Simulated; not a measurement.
## How the lattice constant a of rock-salt ZnSe (model structure) (like a known high-pressure phase) moves with the method

No measured value is used here.

| level (code) | value (Å) |
|---|---|
| LDA | 5.213 |
| PBE | 5.368 |
| PBEsol | (withheld) |
| rVV10 | 5.421 |
| r²SCAN | (withheld) |
| r²SCAN-D4 | 5.292 |
| r²SCAN+rVV10 | 5.292 |

Q: What belongs in the gaps?

A: 
- PBEsol, value (Å): 5.270
- r²SCAN, value (Å): 5.316

The program's density-functional and Hartree–Fock values are scalar-relativistic unless marked +SOC, with PAW data made under PBE.

A model structure was made by putting elements into a prototype or built by hand; it is no filed structure, need not be a known phase, and can be a saddle point held by its symmetry.
